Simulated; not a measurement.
O on the 1x1 (01-12) surface of corundum (cut with top plane 2 O), one in a 1x1 cell, energies for each (24.9 Å²). Energies are against ½ O2(g), without zero-point or thermal terms; each row is named by its start.

Host crystal: corundum, with a band gap (PBE, scalar-relativistic without spin-orbit coupling).

Level of theory: PBE (plane waves to 420 eV, PAW).

Model: slab of 31 atoms counting the adsorbed O, 9.1 Å thick at the start under the adsorbate (thin: gaps and levels are the slab's own), 4x4x1 mesh, Fermi-Dirac 0.01 eV, dipole correction, 14 atoms held, the rest relaxed; each run with such symmetry as its start has; spin-polarised, no spin-orbit, no U, no dispersion correction.

A negative adsorption energy means that the adsorbate is more stable on the surface than in its reference. Starts that drift may end in the same place. Heights count from the host atoms within 0.3 Å of the top one.

```csv
starting site,E_ads (eV),height (Å),nearest host atom (Å),bonded to,change of the vacuum step (eV),lateral drift (Å),moment (μB)
top O (the adsorbate paired with a surface O atom),1.12,1.23,O 1.51,Al + O,1.42,0.9,0.0
top Al,1.68,1.20,Al 1.88,Al,0.93,1.3,2.0
over O at depth 0.9 Å (the adsorbate paired with a surface O atom),1.55,0.56,O 1.53,2 Al + O,0.15,0.0,0.0
hollow beside O (the adsorbate paired with a surface O atom),1.13,0.86,O 1.51,Al + O,1.95,1.0,0.0
hollow beside Al,1.68,1.20,Al 1.88,Al,0.92,2.3,2.0
```
